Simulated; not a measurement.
Start from SiS₂ (space group Ibam, No. 72; a = 5.8031 Å, b = 9.8918 Å, c = 5.5455 Å; made of chains). Axes: x, y, z lie along a, b, c of the conventional cell.

Method: r2SCAN (plane waves to 500 eV, PAW, no spin-orbit coupling).

Base values:

| Quantity | Result |
|---|---|
| Band gap | 3.31 eV |
| Gap character | indirect, Σ₀–Γ (22 % along) → k = (3/8, 3/8, -3/8) in the run's primitive reciprocal basis |
| Volume per atom | 26.53 Å³ |
| Smallest direct gap | 3.61 eV |

One thing is altered: biaxial strain +0.47 %, plane normal [001], relaxed out of plane (Cartesian); in-plane vectors clamped, the third vector and the atoms free.

Problem. How does this affect the band gap?

Solution. The band gap rises by 0.01 eV, from 3.31 eV to 3.32 eV.

Problem. Predict the new gap character.

Solution. The gap character does not change: it stays indirect, with the valence-band top on Σ₀–Γ (22 % along) and the conduction-band bottom at another k-point, the same one as before the strain. That second point reads (3/8, 3/8, -3/8) in the base run's primitive reciprocal basis and (1/4, 0, 3/8) in the strained run's, only because the two runs choose different primitive vectors.

Problem. How does this affect the volume per atom?

Solution. The volume per atom increases by 0.25 Å³, from 26.53 Å³ to 26.78 Å³.

Problem. How does this affect the smallest direct gap?

Solution. The smallest direct gap rises by 0.017 eV to 3.62 eV.

A biaxial case was relaxed in a doubled cell and then solved in the primitive one. Stability against distortions was not tested. No dispersion term is included, though the crystal is made of layers, chains or molecules, so its spacings can come out too wide.

The program is a quantum-chemistry and plane-wave code.
